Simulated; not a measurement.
Consider MoS$_{2}$ in the 3R-MoS2 type structure (space group R3m, No. 160; a = 3.175 Å, c = 18.586 Å (hexagonal axes); layered, stacked along the Cartesian z axis).

All numbers come from r2SCAN+rVV10 (plane waves to 500 eV, PAW, without spin-orbit coupling), earlier PAW set.

One change was made to it. Results:

| quantity | base | after |
|---|---|---|
| band gap | 1.02 eV | 0.59 eV |
| volume per atom | 18.03 Å³ | 16.18 Å³ |
| hole mass | 0.85 mₑ along k, 0.69 mₑ across (at T) | 1.1 mₑ along k, 0.41 mₑ across (at T) |
| gap character | indirect, T → k = (0.167, -1/2, -0.167) in the run's primitive reciprocal basis | indirect, T → Γ–S₀ (56 % along) |

What was done to the base?
(A) pressure 0.7 GPa
(B) pressure 7.5 GPa
(C) pressure 0.3 GPa
(D) pressure −1 GPa

B, pressure 7.5 GPa. For comparison, the band gap in the other runs: pressure −1 GPa gives 1.10 eV; pressure 0.3 GPa gives 1.00 eV; pressure 0.7 GPa gives 0.96 eV.

Load acts through the strain it causes; cell and atoms are relaxed under it. Masses are band curvatures over ±0.01 Å⁻¹ around the edge. Along k means along the line from Γ to the band edge. Whether these cells are dynamically stable was not tested. No other phases were tried under pressure.

The program is an electronic-structure code.
